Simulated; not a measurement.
A 242-atom cell of O vacancy (broken-bond start) in alpha quartz, charge +2, off equilibrium (a step of a relaxation). Computed with PBE, PAW (plane waves to 420 eV). Γ-point k-points, no spin polarisation. The relaxation began from the geometry relaxed at the charge before, with small random moves. Other starts of this defect can end lower.

```
242
Lattice="15.063 0.000 0.000 -7.532 13.045 0.000 0.000 0.000 16.529" Properties=species:S:1:pos:R:3 pbc="T T T"
Si    -1.139     2.073     1.740
Si     2.469    -0.116     3.638
Si     1.457     2.381    -0.028
O      0.425     2.031     1.309
O      1.468     0.858     4.456
O      0.741     3.235     4.467
O      3.308     0.704     2.507
O      2.876     2.624     0.673
Si    -1.263     2.071     7.373
Si     2.397    -0.005     9.181
Si     1.303     2.046     5.528
O     -1.071     3.227     8.491
O      0.158     1.783     6.622
O      1.463     1.106     9.912
O      0.827     3.650    10.333
O      3.291     0.696     8.006
O      2.676     2.544     6.187
Si    -1.190     2.087    12.861
Si     2.363    -0.005    14.745
Si     1.322     2.271    11.040
O     -1.050     3.256    13.996
O      0.249     1.797    12.168
O      1.396     1.108    15.511
O      0.842     3.714    15.822
O      3.273     0.744    13.632
O      2.755     2.558    11.748
Si    -3.774     6.427     1.799
Si     0.063     4.427     3.641
Si    -1.254     6.660    -0.022
O     -3.642     7.596     2.921
O     -2.305     6.147     1.113
O     -1.079     5.261     4.315
O     -1.654     7.831     4.659
O      0.853     4.995     2.381
O      0.188     6.927     0.704
Si    -3.738     6.370     7.342
Si    -0.116     4.338     9.208
Si    -1.237     6.519     5.486
O     -3.528     7.516     8.469
O     -2.318     6.036     6.569
O     -1.067     5.459     9.899
O     -1.701     7.995    10.349
O      0.839     5.020     8.072
O      0.246     6.694     6.108
Si    -3.698     6.419    12.849
Si    -0.111     4.400    14.665
Si    -1.188     6.617    11.040
O     -3.592     7.596    13.966
O     -2.242     6.123    12.182
O     -1.075     5.486    15.393
O     -1.735     8.046    15.830
O      0.853     5.081    13.561
O      0.258     6.911    11.719
Si    -6.191    10.678     1.803
Si    -2.639     8.653     3.631
Si    -3.705    10.958    -0.017
O     -6.034    11.847     2.925
O     -4.760    10.397     1.094
O     -3.536     9.698     4.469
O     -4.056    12.266     4.718
O     -1.694     9.389     2.537
O     -2.265    11.225     0.685
Si    -6.210    10.765     7.360
Si    -2.629     8.665     9.197
Si    -3.650    10.921     5.539
O     -6.101    11.924     8.499
O     -4.761    10.525     6.657
O     -3.601     9.772     9.888
O     -4.150    12.348    10.275
O     -1.679     9.355     8.065
O     -2.222    11.218     6.240
Si    -6.205    10.799    12.849
Si    -2.643     8.720    14.649
Si    -3.683    10.965    11.000
O     -6.114    11.938    14.023
O     -4.756    10.557    12.160
O     -3.586     9.865    15.313
O     -4.233    12.369    15.889
O     -1.652     9.364    13.535
O     -2.235    11.217    11.694
Si     3.894     2.068     1.843
Si     7.410    -0.002     3.669
Si     6.369     2.271    -0.019
O      3.983     3.216     2.993
O      5.330     1.794     1.152
O      6.476     1.130     4.362
O      5.886     3.690     4.803
O      8.387     0.685     2.550
O      7.830     2.518     0.666
Si     3.796     2.078     7.325
Si     7.390    -0.021     9.234
Si     6.329     2.287     5.496
O      3.930     3.248     8.435
O      5.206     1.809     6.577
O      6.439     1.077     9.955
O      5.812     3.616    10.322
O      8.294     0.679     8.076
O      7.740     2.551     6.252
Si     3.812     2.093    12.894
Si     7.404    -0.011    14.686
Si     6.317     2.262    11.065
O      3.947     3.262    14.016
O      5.253     1.793    12.211
O      6.447     1.109    15.375
O      5.879     3.662    15.820
O      8.361     0.673    13.559
O      7.758     2.556    11.762
Si     1.349     6.511     1.727
Si     4.930     4.356     3.669
Si     3.873     6.663    -0.048
O      1.505     7.574     2.937
O      2.754     6.150     1.045
O      3.955     5.462     4.370
O      3.345     7.997     4.807
O      5.843     5.045     2.519
O      5.267     6.942     0.726
Si     1.317     6.383     7.329
Si     4.892     4.331     9.188
Si     3.845     6.617     5.515
O      1.385     7.616     8.387
O      2.764     6.130     6.638
O      3.919     5.423     9.890
O      3.321     7.968    10.245
O      5.850     5.037     8.078
O      5.269     6.893     6.236
Si     1.339     6.463    12.848
Si     4.947     4.360    14.678
Si     3.829     6.617    10.994
O      1.461     7.631    13.977
O      2.777     6.179    12.156
O      4.020     5.505    15.364
O      3.358     8.050    15.824
O      5.880     5.024    13.522
O      5.283     6.880    11.671
Si    -1.200    10.774     1.832
Si     2.406     8.727     3.709
Si     1.315    10.999     0.018
O     -1.085    11.950     2.949
O      0.256    10.505     1.157
O      1.375     9.748     4.436
O      0.805    12.321     4.799
O      3.346     9.549     2.662
O      2.757    11.288     0.729
Si    -1.177    10.752     7.401
Si     2.373     8.689     9.138
Si     1.301    10.962     5.534
O     -1.098    11.900     8.546
O      0.279    10.514     6.718
O      1.464     9.809     9.886
O      0.841    12.348    10.336
O      3.321     9.376     8.003
O      2.775    11.239     6.167
Si    -1.172    10.753    12.835
Si     2.408     8.741    14.691
Si     1.347    10.970    11.031
O     -1.067    11.912    13.979
O      0.284    10.481    12.162
O      1.453     9.833    15.422
O      0.814    12.370    15.843
O      3.363     9.450    13.587
O      2.784    11.271    11.733
Si     8.833     2.090     1.869
Si    12.437     0.096     3.799
Si    11.318     2.381     0.049
O      8.897     3.257     2.995
O     10.348     1.888     1.243
O     11.375     1.108     4.457
O     10.817     3.676     4.803
O     13.512     1.088     2.907
O     12.844     2.729     0.799
Si     8.773     2.078     7.411
Si    12.398    -0.013     9.194
Si    11.278     2.311     5.587
O      8.900     3.227     8.553
O     10.233     1.839     6.723
O     11.460     1.106     9.901
O     10.860     3.659    10.326
O     13.324     0.680     8.039
O     12.735     2.573     6.229
Si     8.845     2.064    12.871
Si    12.473     0.030    14.742
Si    11.349     2.274    11.032
O      8.997     3.199    14.036
O     10.282     1.805    12.166
O     11.613     1.187    15.524
O     10.871     3.739    15.868
O     13.403     0.719    13.604
O     12.791     2.544    11.739
Si     6.334     6.444     1.850
Si     9.857     4.376     3.684
Si     8.804     6.641    -0.037
O      6.432     7.579     3.018
O      7.769     6.191     1.135
O      8.925     5.502     4.380
O      8.334     8.046     4.851
O     10.824     5.046     2.541
O     10.266     6.891     0.636
Si     6.335     6.424     7.383
Si     9.899     4.337     9.200
Si     8.821     6.650     5.533
O      6.449     7.597     8.505
O      7.775     6.162     6.675
O      8.976     5.490     9.868
O      8.369     8.026    10.326
O     10.836     4.981     8.023
O     10.276     6.894     6.218
Si     6.346     6.419    12.818
Si     9.899     4.374    14.689
Si     8.864     6.638    11.014
O      6.445     7.591    13.947
O      7.803     6.161    12.149
O      8.912     5.461    15.377
O      8.335     8.023    15.784
O     10.863     5.048    13.572
O     10.319     6.884    11.696
Si     3.873    10.834     1.815
Si     7.406     8.699     3.685
Si     6.351    10.938    -0.025
O      4.179    12.134     2.787
O      5.266    10.435     1.090
O      6.474     9.869     4.342
O      5.878    12.410     4.862
O      8.359     9.314     2.517
O      7.787    11.188     0.696
Si     3.820    10.768     7.331
Si     7.412     8.709     9.203
Si     6.354    10.984     5.523
O      3.921    11.914     8.483
O      5.272    10.515     6.637
O      6.469     9.821     9.923
O      5.845    12.368    10.307
O      8.352     9.386     8.053
O      7.793    11.248     6.222
Si     3.848    10.833    12.883
Si     7.404     8.707    14.632
Si     6.352    11.006    11.035
O      3.948    12.005    14.034
O      5.295    10.572    12.200
O      6.452     9.830    15.328
O      5.872    12.373    15.886
O      8.363     9.401    13.516
O      7.798    11.295    11.718
```

Q: Which atoms (counted from 1) feel the largest forces, and how much energy is released by the end of this relaxation?

A: 
```
atom      Fx     Fy     Fz  size (eV/Å)
-----  -----  -----  -----  -----------
Si28    2.23   0.28   1.40         2.65
Si1     0.81  -1.98  -1.15         2.43
O6     -0.84   1.44  -0.92         1.91
O4     -1.64   0.27   0.45         1.72
Si164   0.52  -0.55   0.14         0.76
Si173  -0.50   0.06  -0.57         0.76
```
Relaxation lowers the energy by 2.21 eV.
